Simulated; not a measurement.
The reference is Se (space group P3_121, No. 152; a = 4.5066 Å, c = 4.9888 Å; made of chains). Axes: x lies along a and z along c of the hexagonal cell.

Computed with Kohn–Sham DFT with the r2SCAN functional, run with PAW and 500 eV plane waves, spin-orbit coupling left out, earlier PAW set.

Strains are applied to the cell and any free atomic positions relax; under biaxial strain the out-of-plane vector relaxes too; under stress the whole cell relaxes.

One change was made to it. Results:

The band gap changes from 1.33 eV to zero; the volume per atom falls by 1.71 Å³ to 27.54 Å³.

Q: What was done to the base?
(A) uniaxial stress, 8 GPa tension along z
(B) isotropic strain +0.66 %
(C) biaxial strain +3.29 %, plane normal [001], relaxed out of plane

A: A, uniaxial stress, 8 GPa tension along z. For comparison, the band gap in the other runs: biaxial strain +3.29 %, plane normal [001], relaxed out of plane gives 1.54 eV; isotropic strain +0.66 % gives 1.30 eV.

A case with no gap was solved on a k-mesh chosen for an insulator, which is coarse for it. Beyond what the load breaks, stability against distortions was not tested. No dispersion term is included, though the crystal is made of layers, chains or molecules, so its spacings can come out too wide. The zero or small gap of Se under uniaxial stress, 8 GPa tension along z can change with the level of theory.
